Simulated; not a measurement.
Amorphous Si96, 96 atoms at 2.27 g/cm³, one PBE-relaxed geometry, zone centre. Methods: PBE, scalar-relativistic without spin-orbit coupling; r2SCAN, scalar-relativistic without spin-orbit coupling. Plane waves to 420 eV (r2SCAN 500 eV). The spacing between the highest filled and lowest empty level is taken at the zone centre alone, so it is a value of this cell and k-point, not a converged gap. The higher rungs were started with moments on some atoms, which died out.

The cell was made by melting and quenching with the CHGNet potential and then relaxed with DFT. The hot cell started wider than the set density and was brought back towards it in steps. It is the lowest in DFT energy of 4 quenches. It is a model cell: composition and starting density were chosen by hand, and all elements were melted together. No dispersion term was used. Its density started from a set value of 2.21 and ended at 2.27 g/cm³. Cooling (nominally 120 K/ps over its main leg) ran many orders faster than in experiment, which tends to leave more defects and strain. A cell of this size samples the disorder only roughly. Volume and shape were free in the relaxation.

The relaxation ran on one k-point at (1/4, 1/4, 1/4). At PBE the gap is 0.17 eV on a 2×2×2 Γ-centred mesh, and the spacing at the zone centre alone 0.32 eV.

Question: What zone-centre spacing does r2SCAN give, roughly?

Answer: 0.38 eV (+0.06 eV against PBE).

The highest filled and the lowest empty state spread over these numbers of atoms (participation numbers): PBE: 44.4 and 38.6; r2SCAN: 38.5 and 34.6.
